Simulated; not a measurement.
A structure of MoSe2 on MoSe2 on MoSe2 on MoSe2 on MoSe2 (MoSe2 trigonal-prismatic (1H); facing Se atop Se, which symmetry holds and which is mostly a maximum against sliding) off equilibrium:

```xyz
15
Lattice="3.2823 0.0000 0.0000 -1.6411 2.8425 0.0000 0.0000 0.0000 47.1000" Properties=species:S:1:pos:R:3 pbc="T T T"
Se     1.6411     0.9475     8.6490
Mo     0.0000     1.8950    10.3169
Se     1.6411     0.9475    11.9790
Se     1.6411     0.9475    15.3509
Mo     0.0000     1.8950    17.0044
Se     1.6411     0.9475    18.6568
Se     1.6411     0.9475    21.8990
Mo     0.0000     1.8950    23.5500
Se     1.6411     0.9475    25.2010
Se     1.6411     0.9475    28.4431
Mo     0.0000     1.8950    30.0956
Se     1.6411     0.9475    31.7491
Se     1.6411     0.9475    35.1210
Mo     0.0000     1.8950    36.7831
Se     1.6411     0.9475    38.4510
```

Level of theory: PBE+D3(BJ) (plane waves to 420 eV, PAW). Spin–orbit coupling is left out; the runs are not spin-polarised. Its k-point mesh 12×12×1, Fermi–Dirac width 0.01 eV. A dipole correction is on.

Problem. What forces act on the atoms (eV/Å, in the order given)?

Solution. 
```json
[
 {"atom": "Se1", "Fx": "0.000", "Fy": "0.000", "Fz": "-0.119"},
 {"atom": "Mo2", "Fx": "0.000", "Fy": "0.000", "Fz": "-0.094"},
 {"atom": "Se3", "Fx": "0.000", "Fy": "0.000", "Fz": "0.012"},
 {"atom": "Se4", "Fx": "0.000", "Fy": "0.000", "Fz": "-0.159"},
 {"atom": "Mo5", "Fx": "0.000", "Fy": "0.000", "Fz": "-0.037"},
 {"atom": "Se6", "Fx": "0.000", "Fy": "0.000", "Fz": "0.026"},
 {"atom": "Se7", "Fx": "0.000", "Fy": "0.000", "Fz": "-0.052"},
 {"atom": "Mo8", "Fx": "0.000", "Fy": "0.000", "Fz": "0.000"},
 {"atom": "Se9", "Fx": "0.000", "Fy": "0.000", "Fz": "0.052"},
 {"atom": "Se10", "Fx": "0.000", "Fy": "0.000", "Fz": "-0.026"},
 {"atom": "Mo11", "Fx": "0.000", "Fy": "0.000", "Fz": "0.037"},
 {"atom": "Se12", "Fx": "0.000", "Fy": "0.000", "Fz": "0.159"},
 {"atom": "Se13", "Fx": "0.000", "Fy": "0.000", "Fz": "-0.012"},
 {"atom": "Mo14", "Fx": "0.000", "Fy": "0.000", "Fz": "0.094"},
 {"atom": "Se15", "Fx": "0.000", "Fy": "0.000", "Fz": "0.119"}
]
```
